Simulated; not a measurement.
The starting structures come from a database of crystals and need not be the phases stable at ambient conditions.

By PBEsol, the system below comes out a metal.

Without scattering a metal conducts by its projected Fermi surface.

```
AlB2
1.0
    3.24016     0.00000     0.00000
    0.00000     5.16403     0.00000
    0.00000     2.58202     1.49073
Al B
1 2
Direct
  0.00000   0.00000   0.00000
  0.50000   0.33333   0.00000
  0.50000   0.66667   0.00000
```

Space group of this cell: P6/mmm. The cell was relaxed by PBE-D3(BJ); by PBEsol its mean pressure is 3.6 GPa.

The current flows along the normal of the first two printed cell vectors, the (110) plane of the conventional cell. No spin-orbit coupling; the value is a mean over 0.1 eV about the Fermi level.

Question: State the ballistic conductance per area according to PBEsol.

Answer: 0.74 × 10¹⁵ S/m² for both spins.
